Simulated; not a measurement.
The parent structure is GaSb in the zinc blende structure (space group F-43m, No. 216; a = 6.214 Å). Axes: x, y, z lie along the cube axes.

Computed with Kohn–Sham DFT with the PBE functional, run with PAW and 420 eV plane waves, spin-orbit coupling left out, earlier PAW set.

It is then changed as follows: tensor shear ε_xy = −1.64 % (engineering shear γ = -0.0328), atoms relaxed at fixed cell.

Question: How does this affect the valley order?

Answer: The valley order (the lowest conduction-band minima on the path, energy above the VBM, named in the base's zone) is Γ 0.04 eV; L along [111] 0.09 eV; L along [1-11] 0.37 eV; a point along [001], about 0.9 Å⁻¹ from Γ 0.78 eV.

Question: What happens to the energy relative to the base?

Answer: The energy goes up by 3.7 meV/atom.

Question: What does the calculation give for the largest internal atomic displacement after the change?

Answer: The largest internal atomic displacement comes out as 0.014 Å.

Spin-orbit coupling, missing from the scalar runs, can matter with Sb. The cells carry an imposed strain or load. No phonon test of stability was made. The final runs are not spin-polarised.
